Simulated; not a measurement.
ZrN, pressure series

The parent structure is ZrN in the rock salt structure (space group Fm-3m, No. 225; a = 4.586 Å).

Cell and atoms are relaxed at each pressure.

All numbers come from plane-wave PAW DFT at the r2SCAN level (unnamed code 500 eV), spin-orbit coupling left out.

```csv
variant,shortest interatomic distance,density
base,2.293 Å,7.25 g/cm³
pressure −2 GPa,2.299 Å,___
pressure −1 GPa,2.296 Å,7.22 g/cm³
pressure 3 GPa,2.285 Å,7.33 g/cm³
pressure 7 GPa,2.274 Å,7.43 g/cm³
pressure 15 GPa,2.254 Å,7.63 g/cm³
pressure 30 GPa,2.223 Å,7.96 g/cm³
pressure 50 GPa,2.188 Å,8.35 g/cm³
pressure 75 GPa,2.152 Å,___
pressure 100 GPa,2.122 Å,9.15 g/cm³
```

Task: Complete the table.

Result: 
- pressure −2 GPa, density: 7.19 g/cm³
- pressure 75 GPa, density: 8.77 g/cm³

Load acts through the strain it causes; cell and atoms are relaxed under it. No phonon test of stability was made. No other phases were tried under pressure. The final runs are not spin-polarised. An odd electron count without spin: ZrN.
